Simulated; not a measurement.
C: transverse stress against strain

C (diamond, Fd-3m, 5.695 Å³/atom at rest, cube axes along x, y and z) under a strain ε along a cube axis (axis z), the other axes held. PBE in a plane-wave DFT program (PAW, default set), 420 eV, 16×16×16 Γ-centred mesh, Fermi-Dirac smearing 0.05 eV; ions are relaxed within the symmetry of each cell. Stress is positive for a compressed cell.

Here s stands for strain and y for stress xx.

```
strain (%)  stress xx (GPa)
----------  ---------------
-1.50                  2.07
-1.00                  1.33
-0.50                  0.65
0.00                   0.00
0.50                  -0.60
1.00                  -1.15
1.50                  -1.66
3.00                      ?
```

Question: Fit y against s with a straight line, and predict the withheld value at s = 3.00.

Answer: Means: s 0, y 0.091. About the means, the sum of products is -8.7000 and the sum of squares of s is 7.0000; the slope is their ratio. Least squares gives y = 0.091 - 1.2429·s. Residuals (row less fit): 0.115, -0.004, -0.062, -0.091, -0.070, 0.002, 0.113; standard error 0.093 (degrees of freedom: 5). The slope gives the elastic constant C12 = 124 ± 4 GPa. At the withheld row, y = 0.091 - 1.2429 × 3.0 = -3.638 GPa. The calculation gives -2.98 GPa, 0.658 GPa above the prediction (13.0 % of the range of y in the table). The row lies outside the fitted rows, so this is an extrapolation. From the scatter of the fitted rows alone, a prediction at this place has a standard error of 0.145 GPa, so the miss is 4.5 times that.

One order more, fitted to all 13 runs of the series, follows each within 0.01, so the miss is the next term of a smooth law. Rows are the converged runs of the series near zero and its far end; series whose fitted rows scatter by over a few per cent of the range, as at a crossing or softening among them, aren't shown in this form. Most that stay on the fit to the last digits aren't either.
